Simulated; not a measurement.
Electronic density of states of amorphous Si24O48H2, density 2.06 g/cm³, on a 2×2×2 Γ-centred mesh with a Gaussian width of 0.1 eV; energies count from the Fermi level, whose place inside the gap is arbitrary. Cell and mesh are small, so fine structure isn't converged. Method: PBE, scalar-relativistic without spin-orbit coupling (plane waves to 420 eV, PAW). Sampling: a 2×2×2 Γ-centred mesh; Fermi-Dirac width 0.02 eV; no spin polarisation. The usual formal charges leave 2 electrons over, so the level spacing at the Fermi energy parts defect or band states and needn't be the band gap. At PBE the levels at the filled edge of the gap are localised (band-tail or defect states), and the nearest spread-out levels lie 5.4 eV apart at the zone centre.

It comes from a melt-quench run on a machine-learned potential (CHGNet), relaxed afterwards by DFT. O atoms were pushed apart under 1.9 Å during the dynamics, to hinder bonds among them. The hot cell started wider than the set density and was brought back towards it in steps. It is the lowest in DFT energy of 2 quenches. It is a model cell: composition and starting density were chosen by hand, and all elements were melted together. No dispersion term was used. Its density started from a set value of 2.01 and ended at 2.06 g/cm³. The quench (nominally 780 K/ps over its main leg) was far faster than any real one, so the model tends to hold more defects than a real film. Values belong to this one cell and scatter from quench to quench. The volume was free in the relaxation, at fixed shape. Stress components on the final sampling reach 1.1 GPa.

| E - EF (eV) | states/(eV atom) |
|---|---|
| -12.00 | 0.18 |
| -11.90 | 0.21 |
| -11.80 | 0.20 |
| -11.70 | 0.15 |
| -11.60 | 0.16 |
| -11.50 | 0.20 |
| -11.40 | 0.15 |
| -11.30 | 0.17 |
| -11.20 | 0.22 |
| -11.10 | 0.20 |
| -11.00 | 0.20 |
| -10.90 | 0.18 |
| -10.80 | 0.19 |
| -10.70 | 0.22 |
| -10.60 | 0.22 |
| -10.50 | 0.21 |
| -10.40 | 0.17 |
| -10.30 | 0.17 |
| -10.20 | 0.19 |
| -10.10 | 0.17 |
| -10.00 | 0.14 |
| -9.90 | 0.14 |
| -9.80 | 0.14 |
| -9.70 | 0.20 |
| -9.60 | 0.24 |
| -9.50 | 0.18 |
| -9.40 | 0.17 |
| -9.30 | 0.22 |
| -9.20 | 0.29 |
| -9.10 | 0.31 |
| -9.00 | 0.35 |
| -8.90 | 0.44 |
| -8.80 | 0.56 |
| -8.70 | 0.68 |
| -8.60 | 0.61 |
| -8.50 | 0.47 |
| -8.40 | 0.49 |
| -8.30 | 0.49 |
| -8.20 | 0.46 |
| -8.10 | 0.47 |
| -8.00 | 0.49 |
| -7.90 | 0.46 |
| -7.80 | 0.29 |
| -7.70 | 0.23 |
| -7.60 | 0.29 |
| -7.50 | 0.23 |
| -7.40 | 0.21 |
| -7.30 | 0.23 |
| -7.20 | 0.14 |
| -7.10 | 0.16 |
| -7.00 | 0.17 |
| -6.90 | 0.25 |
| -6.80 | 0.32 |
| -6.70 | 0.31 |
| -6.60 | 0.36 |
| -6.50 | 0.45 |
| -6.40 | 0.47 |
| -6.30 | 0.48 |
| -6.20 | 0.48 |
| -6.10 | 0.57 |
| -6.00 | 0.65 |
| -5.90 | 0.67 |
| -5.80 | 0.72 |
| -5.70 | 0.71 |
| -5.60 | 0.77 |
| -5.50 | 0.88 |
| -5.40 | 0.84 |
| -5.30 | 0.83 |
| -5.20 | 0.85 |
| -5.10 | 0.85 |
| -5.00 | 0.85 |
| -4.90 | 0.90 |
| -4.80 | 0.90 |
| -4.70 | 0.90 |
| -4.60 | 0.94 |
| -4.50 | 0.94 |
| -4.40 | 0.87 |
| -4.30 | 0.80 |
| -4.20 | 0.79 |
| -4.10 | 0.78 |
| -4.00 | 0.76 |
| -3.90 | 0.80 |
| -3.80 | 0.85 |
| -3.70 | 0.77 |
| -3.60 | 0.58 |
| -3.50 | 0.30 |
| -3.40 | 0.15 |
| -3.30 | 0.14 |
| -3.20 | 0.11 |
| -3.10 | 0.14 |
| -3.00 | 0.04 |
| -2.90 | 0.00 |
| -2.80 | 0.00 |
| -2.70 | 0.00 |
| -2.60 | 0.00 |
| -2.50 | 0.00 |
| -2.40 | 0.00 |
| -2.30 | 0.00 |
| -2.20 | 0.00 |
| -2.10 | 0.00 |
| -2.00 | 0.03 |
| -1.90 | 0.13 |
| -1.80 | 0.09 |
| -1.70 | 0.01 |
| -1.60 | 0.00 |
| -1.50 | 0.00 |
| -1.40 | 0.00 |
| -1.30 | 0.00 |
| -1.20 | 0.00 |
| -1.10 | 0.00 |
| -1.00 | 0.00 |
| -0.90 | 0.00 |
| -0.80 | 0.00 |
| -0.70 | 0.00 |
| -0.60 | 0.00 |
| -0.50 | 0.00 |
| -0.40 | 0.00 |
| -0.30 | 0.00 |
| -0.20 | 0.00 |
| -0.10 | 0.00 |
| 0.00 | 0.00 |
| 0.10 | 0.00 |
| 0.20 | 0.00 |
| 0.30 | 0.00 |
| 0.40 | 0.00 |
| 0.50 | 0.00 |
| 0.60 | 0.00 |
| 0.70 | 0.00 |
| 0.80 | 0.00 |
| 0.90 | 0.00 |
| 1.00 | 0.00 |
| 1.10 | 0.00 |
| 1.20 | 0.00 |
| 1.30 | 0.00 |
| 1.40 | 0.00 |
| 1.50 | 0.00 |
| 1.60 | 0.00 |
| 1.70 | 0.01 |
| 1.80 | 0.10 |
| 1.90 | 0.15 |
| 2.00 | 0.04 |
| 2.10 | 0.01 |
| 2.20 | 0.03 |
| 2.30 | 0.05 |
| 2.40 | 0.03 |
| 2.50 | 0.06 |
| 2.60 | 0.10 |
| 2.70 | 0.09 |
| 2.80 | 0.08 |
| 2.90 | 0.08 |
| 3.00 | 0.08 |
| 3.10 | 0.08 |
| 3.20 | 0.09 |
| 3.30 | 0.12 |
| 3.40 | 0.11 |
| 3.50 | 0.09 |
| 3.60 | 0.14 |
| 3.70 | 0.14 |
| 3.80 | 0.14 |
| 3.90 | 0.16 |
| 4.00 | 0.19 |
| 4.10 | 0.19 |
| 4.20 | 0.20 |
| 4.30 | 0.22 |
| 4.40 | 0.26 |
| 4.50 | 0.27 |
| 4.60 | 0.24 |
| 4.70 | 0.30 |
| 4.80 | 0.33 |
| 4.90 | 0.31 |
| 5.00 | 0.36 |
| 5.10 | 0.37 |
| 5.20 | 0.43 |
| 5.30 | 0.49 |
| 5.40 | 0.54 |
| 5.50 | 0.51 |

The level spacing at the Fermi energy on this mesh is 3.72 eV; the broadening fills part of it in the curve.
